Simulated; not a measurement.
# InAgTe2, point defects

Take an 8-atom supercell of InAgTe₂ in the chalcopyrite structure (space group I-42d, No. 122) at its relaxed geometry as the base.

```
InAgTe2
1.0
   -3.28439     3.28439     6.50155
    3.28439    -3.28439     6.50155
    6.56878     0.00000     0.00000
Ag In Te
2 2 4
Cartesian
  3.28439   0.00000   9.75233
  0.00000   0.00000   0.00000
  3.28439   0.00000   3.25078
  0.00000   0.00000   6.50155
  4.92659  -1.67892   4.87617
  1.64220   1.67892   4.87617
  1.67892  -1.64220   8.12694
  4.88986   1.64220   8.12694
```

One neutral defect a cell, atoms relaxed at fixed cell.

Computed with PBE/PAW, no spin-orbit coupling.

```json
[
 {"case": "perfect supercell", "largest displacement of a host atom from its site in the perfect cell": "–", "pressure": "0.0 GPa"},
 {"case": "In interstitial (started 2.66 Å from the nearest host atom)", "largest displacement of a host atom from its site in the perfect cell": "0.09 Å", "pressure": "5.3 GPa"},
 {"case": "Ag interstitial (started 2.81 Å from the nearest host atom)", "largest displacement of a host atom from its site in the perfect cell": "0.43 Å", "pressure": "2.4 GPa"},
 {"case": "Li interstitial (started 2.81 Å from the nearest host atom), symmetric start", "largest displacement of a host atom from its site in the perfect cell": "0.10 Å", "pressure": "2.6 GPa"},
 {"case": "Ag interstitial (started 2.66 Å from the nearest host atom)", "largest displacement of a host atom from its site in the perfect cell": "0.16 Å", "pressure": "2.4 GPa"}
]
```

In so small a cell the defect repeats every few ångströms: this is an ordered compound, not a dilute defect. The mesh was chosen for an insulator and is coarse for the defect cells, which all have an odd number of electrons and so are gapless without spin polarisation. The Li interstitial kept its site's symmetry and may sit on a saddle. The Ag interstitials started slightly shaken; the In one started unshaken, on a site without symmetry. The final runs are not spin-polarised.
